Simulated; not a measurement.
Starting geometry of a relaxation of a model of amorphous Si12Ga12O42, as a machine-learned potential (CHGNet) left it. It is a model cell: composition and starting density were chosen by hand, and all elements were melted together.

```yaml
crystal:
  lattice:
    - [9.69863, 0.00000, 0.00000]
    - [0.00000, 9.69863, 0.00000]
    - [0.00000, 0.00000, 9.69863]
  atoms:
    - { symbol: Si, position: [0.79787, 0.54299, 0.91173] }
    - { symbol: Si, position: [0.04698, 0.36237, 0.84164] }
    - { symbol: Si, position: [0.41973, 0.48277, 0.45324] }
    - { symbol: Si, position: [0.53626, 0.84335, 0.98614] }
    - { symbol: Si, position: [0.66991, 0.47084, 0.65190] }
    - { symbol: Si, position: [0.33431, 0.03530, 0.15792] }
    - { symbol: Si, position: [0.04150, 0.74790, 0.81827] }
    - { symbol: Si, position: [0.87658, 0.45178, 0.34544] }
    - { symbol: Si, position: [0.08913, 0.84061, 0.22227] }
    - { symbol: Si, position: [0.39708, 0.16321, 0.74880] }
    - { symbol: Si, position: [0.16153, 0.12870, 0.68480] }
    - { symbol: Si, position: [0.31990, 0.31700, 0.00502] }
    - { symbol: Ga, position: [0.79166, 0.74193, 0.16632] }
    - { symbol: Ga, position: [0.97751, 0.89842, 0.54974] }
    - { symbol: Ga, position: [0.59418, 0.28266, 0.32679] }
    - { symbol: Ga, position: [0.87441, 0.95950, 0.97457] }
    - { symbol: Ga, position: [0.54683, 0.52476, 0.14001] }
    - { symbol: Ga, position: [0.60979, 0.90246, 0.68042] }
    - { symbol: Ga, position: [0.71650, 0.15496, 0.59145] }
    - { symbol: Ga, position: [0.27620, 0.65218, 0.04684] }
    - { symbol: Ga, position: [0.10961, 0.55259, 0.56495] }
    - { symbol: Ga, position: [0.80860, 0.28390, 0.08804] }
    - { symbol: Ga, position: [0.66749, 0.68147, 0.42863] }
    - { symbol: Ga, position: [0.55830, 0.95249, 0.37346] }
    - { symbol: O, position: [0.70349, 0.85622, 0.01971] }
    - { symbol: O, position: [0.66408, 0.51607, 0.81789] }
    - { symbol: O, position: [0.74461, 0.60576, 0.58372] }
    - { symbol: O, position: [0.04740, 0.73765, 0.64403] }
    - { symbol: O, position: [0.29139, 0.23399, 0.63281] }
    - { symbol: O, position: [0.08233, 0.48396, 0.73801] }
    - { symbol: O, position: [0.67958, 0.82792, 0.29634] }
    - { symbol: O, position: [0.79100, 0.97443, 0.62356] }
    - { symbol: O, position: [0.90334, 0.66410, 0.87335] }
    - { symbol: O, position: [0.41957, 0.33625, 0.37165] }
    - { symbol: O, position: [0.99620, 0.90931, 0.84076] }
    - { symbol: O, position: [0.54625, 0.82633, 0.52074] }
    - { symbol: O, position: [0.92225, 0.36366, 0.20885] }
    - { symbol: O, position: [0.74528, 0.31935, 0.66806] }
    - { symbol: O, position: [0.17838, 0.97040, 0.15896] }
    - { symbol: O, position: [0.51929, 0.57798, 0.33612] }
    - { symbol: O, position: [0.16112, 0.35141, 0.96423] }
    - { symbol: O, position: [0.00247, 0.45407, 0.45181] }
    - { symbol: O, position: [0.54417, 0.09541, 0.69368] }
    - { symbol: O, position: [0.72896, 0.58004, 0.06336] }
    - { symbol: O, position: [0.73505, 0.38198, 0.40681] }
    - { symbol: O, position: [0.18553, 0.70532, 0.89177] }
    - { symbol: O, position: [0.37021, 0.46955, 0.06618] }
    - { symbol: O, position: [0.94815, 0.84277, 0.11887] }
    - { symbol: O, position: [0.44175, 0.97003, 0.04322] }
    - { symbol: O, position: [0.42138, 0.27107, 0.87703] }
    - { symbol: O, position: [0.32026, 0.19840, 0.12101] }
    - { symbol: O, position: [0.52462, 0.82285, 0.82225] }
    - { symbol: O, position: [0.39688, 0.01156, 0.30961] }
    - { symbol: O, position: [0.46893, 0.70367, 0.06278] }
    - { symbol: O, position: [0.01840, 0.85053, 0.37171] }
    - { symbol: O, position: [0.82868, 0.61457, 0.31137] }
    - { symbol: O, position: [0.65107, 0.11858, 0.41226] }
    - { symbol: O, position: [0.51178, 0.46537, 0.59527] }
    - { symbol: O, position: [0.89491, 0.39950, 0.92374] }
    - { symbol: O, position: [0.62244, 0.33616, 0.14091] }
    - { symbol: O, position: [0.17566, 0.69866, 0.19647] }
    - { symbol: O, position: [0.09124, 0.04382, 0.56427] }
    - { symbol: O, position: [0.03945, 0.21234, 0.76805] }
    - { symbol: O, position: [0.81090, 0.12721, 0.99908] }
    - { symbol: O, position: [0.27535, 0.04756, 0.78943] }
    - { symbol: O, position: [0.28121, 0.56384, 0.49078] }
```

Method: PBE, scalar-relativistic without spin-orbit coupling (plane waves to 420 eV, PAW). Sampling: the zone centre alone; Fermi-Dirac width 0.02 eV; no spin polarisation. The cell may change its volume and shape.

Bonds are counted up to Si-Si 2.60 Å, Si-Ga 2.56 Å, Si-O 1.92 Å, Ga-Ga 2.68 Å, Ga-O 2.26 Å, O-O 1.58 Å. Two cations that share two anions don't count as bonded, nor two that share one unless they lie closer than Si-Si 2.38 Å, Si-Ga 2.49 Å, Ga-Ga 2.61 Å.

**Question.** What does the relaxation do?

**Answer.** The energy falls by 23 meV/atom in 13 steps, and the largest force component goes from 0.39 to 0.010 eV/Å. Self-consistency was reached. The volume changes by +0.7 %, to 919.0 Å³ (the energy change holds a step of up to some meV/atom where a fresh plane-wave basis is taken at the new cell). Stress components of up to 0.0 GPa stay. Mean coordination at one set of cut-offs (metal atoms count anions alone where O, N, F or Cl are present): Si 4.00 to 4.00, Ga 4.25 to 4.25, O 2.36 to 2.36.

**Question.** Which 6 atoms move most, and how (Å, apart from the cell's own change and a common shift)?

**Answer.** 
| atom | dx | dy | dz |
|---|---|---|---|
| O64 | 0.04 | -0.03 | 0.41 |
| O62 | 0.27 | -0.16 | 0.14 |
| O53 | 0.11 | 0.30 | -0.11 |
| O30 | -0.22 | -0.16 | -0.16 |
| O37 | 0.23 | 0.09 | -0.15 |
| O31 | -0.20 | -0.10 | -0.09 |
